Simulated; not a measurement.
# The (111)A surface of zinc-blende GaAs, Ga-terminated, F on every top atom (bottom of the slab: 3 H on 4 bottom sites)

All values below come from PBE (plane waves to 420 eV, PAW).

Model: 39-atom slab, 14.1 Å thick at the start with caps and adatoms, 3x3x1 mesh, Fermi-Dirac 0.025 eV, dipole correction, 8 atoms held, the rest relaxed; symmetry of the start imposed; spin-polarised, no spin-orbit, no U. The slab shows no gap on its mesh. The starting moment vanished. It is one candidate, not shown to be the stable structure of the face.

```json
{
  "work_function_of_the_top_face": "8.79 eV",
  "energy_released_by_relaxation": "0.60 eV",
  "cost": "roughly 30 core-minutes"
}
```
